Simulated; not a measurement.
CdTe (Imm2), PBE with spin-orbit coupling, rigid bands: Condition of this run: uniaxial stress along [110] of -0.5 GPa (compression positive) (the target of the relaxation). band gap 0.46 eV, N_c = 3.58e17 cm⁻³ and N_v = 8.55e18 cm⁻³ at 300 K, conductivity masses along y (a = (0.02, 3.27, 3.22) Å; b = (3.27, 0.02, 3.22) Å; c = (3.29, 3.29, 0.00) Å) of 0.0643 mₑ (electrons) and 0.509 mₑ (holes). Take k_BT = 0.02585 eV.

### Question
What thermal injection velocity √(2k_BT/πm) limits a ballistic channel along the direction named?

### Answer
2.12e7 cm/s for electrons and 7.54e6 cm/s for holes, a ratio of √(m_h/m_e) = 2.81, for dilute carriers.

### Question
A film of it is 8 nm thick, with its normal along the direction named. Estimate the confinement energies in an infinite well.

### Answer
ħ²π²/(2m t²) = 0.376 eV·nm²/(m/mₑ × t²) gives 91.4 meV for electrons and 11.5 meV for holes, so the gap would widen to about 0.56 eV. Finite barriers and nonparabolic bands lower this, and with several valleys or bands the heaviest mass along the normal sets the lowest level, not this average.

### Question
Find the intrinsic carrier density and the intrinsic Fermi level.

### Answer
n_i = √(N_c N_v) exp(−E_g/2k_BT) = 1.75e18 × exp(−8.90) = 2.4e14 cm⁻³. The level lies (k_BT/2) ln(N_v/N_c) = 41 meV from mid-gap (positive towards the conduction band). Each 0.1 eV added to the gap lowers n_i by a factor of 6.9.

Rigid, parabolic bands with the computed gap; masses take one relaxation time for all states. Geometry: cell and atoms relaxed with PBEsol.
